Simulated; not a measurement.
The reference is MgTe in the wurtzite structure (space group P6_3mc, No. 186; a = 4.561 Å, c = 7.413 Å). Axes: x lies along a and z along c of the hexagonal cell.

Level of theory: PBEsol (PAW; 420 eV plane waves; scalar-relativistic without spin-orbit coupling), earlier PAW set.

Strains are applied to the cell and any free atomic positions relax; under stress the whole cell relaxes.

One change was made to it. Results:

```csv
quantity,base,after
energy relative to the base (free energy F),0 meV/atom,+15 meV/atom
electron mass,"0.15 mₑ along c, 0.17 mₑ across (at Γ)","0.82 mₑ along z, 0.21 mₑ across (at Γ)"
```

Task: Name the change that was made.
(A) uniaxial stress, 3 GPa tension along z
(B) uniaxial stress, 2 GPa compression along z
(C) isotropic strain −1.04 %

Result: B, uniaxial stress, 2 GPa compression along z. For comparison, the energy relative to the base in the other runs: uniaxial stress, 3 GPa tension along z gives +20 meV/atom; isotropic strain −1.04 % gives +3.7 meV/atom.

Spin-orbit coupling, missing from the scalar runs, can matter with Te. The levels and masses belong to the bands next to the band gap. Masses are band curvatures over ±0.01 Å⁻¹ around the edge. Beyond what the load breaks, stability against distortions was not tested.
